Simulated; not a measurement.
The parent structure is InSb in the zinc blende structure (space group F-43m, No. 216; a = 6.635 Å). Axes: x, y, z lie along the cube axes.

The values are results of plane-wave PAW DFT at the PBE level (unnamed code 420 eV), no SOC, not measurements.

For the base:

| Property | Value |
|---|---|
| Shortest interatomic distance | 2.873 Å |

The change: compressive biaxial strain of 0.83 % in the plane normal to [111], as in epitaxy on a mismatched substrate; the out-of-plane cell vector and the atoms relax.

Problem. How does this affect the shortest interatomic distance and energy relative to the base?

Solution. The shortest interatomic distance falls by 0.014 Å to 2.859 Å; the energy increases by 1.3 meV/atom.

Whether these cells are dynamically stable was not tested. The final runs are not spin-polarised.
